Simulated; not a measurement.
A geometry from early in the relaxation of a constructed model of the (111)B surface of zinc-blende GaP, P-terminated, 2x2 P adatom at T1 (bottom of the slab: 3 H on 4 bottom sites).

Host crystal: zinc-blende GaP, with a band gap (PBE, scalar-relativistic without spin-orbit coupling).

```xyz
36
Lattice="7.7885 0.0000 0.0000 -3.8942 6.7450 0.0000 0.0000 0.0000 30.5000" Properties=species:S:1:pos:R:3 pbc="T T T"
Ga     1.9289     1.1347     9.7201
Ga     5.8595     1.1347     9.7201
Ga     0.0000     4.4756     9.7201
Ga     3.8942     4.4967     9.9564
P      0.0000     2.2483    10.5741
P      3.8942     2.2072    10.5441
P     -1.9115     5.6414    10.5441
P      1.9115     5.6414    10.5441
Ga     0.0000     2.2483    12.9377
Ga     3.8942     2.2483    12.9377
Ga    -1.9471     5.6208    12.9377
Ga     1.9471     5.6208    12.9377
P      0.0000     0.0000    13.7326
P      3.8942     0.0000    13.7326
P     -1.9471     3.3725    13.7326
P      1.9471     3.3725    13.7326
Ga     0.0000    -0.0029    16.1133
Ga     3.8942     0.0000    16.1297
Ga    -1.9497     3.3740    16.1133
Ga     1.9497     3.3740    16.1133
P      1.9407     1.1279    16.9055
P      5.8478     1.1279    16.9055
P      0.0000     4.4892    16.9055
P      3.8942     4.4967    16.9194
Ga     1.9958     1.0961    19.3030
Ga     5.7927     1.0961    19.3030
Ga     0.0000     4.5528    19.3030
Ga     3.8942     4.4967    19.3284
P      0.0000     2.2483    20.0971
P      3.8942     2.2636    20.1269
P     -1.9603     5.6132    20.1269
P      1.9603     5.6132    20.1269
H      1.9483     1.1235     8.1509
H      5.8402     1.1235     8.1509
H      0.0000     4.4980     8.1509
P      0.0000     2.2483    22.2260
```

Model: 36-atom slab, 14.2 Å thick at the start with caps and adatoms, 3x3x1 mesh, Fermi-Dirac 0.025 eV, dipole correction, one frame; held to the start's symmetry, so lower structures may exist; no spin (in PBE a spin-polarised start ends no clearly lower), no spin-orbit, no U.

### Question
Which of the free atoms feel forces over three tenths of the largest in PBE run with an electronic-structure code, and what are they? Held atoms (counted from 1): 9, 10, 11, 12, 13, 14, 15, 16.

### Answer


| atom | Fx (eV/Å) | Fy | Fz |
|---|---|---|---|
| P29 | 0.00 | 0.00 | 1.47 |
| P36 | 0.00 | 0.00 | -1.41 |
| Ga4 | 0.00 | 0.00 | 1.05 |
| Ga25 | 0.61 | -0.35 | -0.12 |
| Ga26 | -0.61 | -0.35 | -0.12 |
| Ga27 | 0.00 | 0.70 | -0.12 |
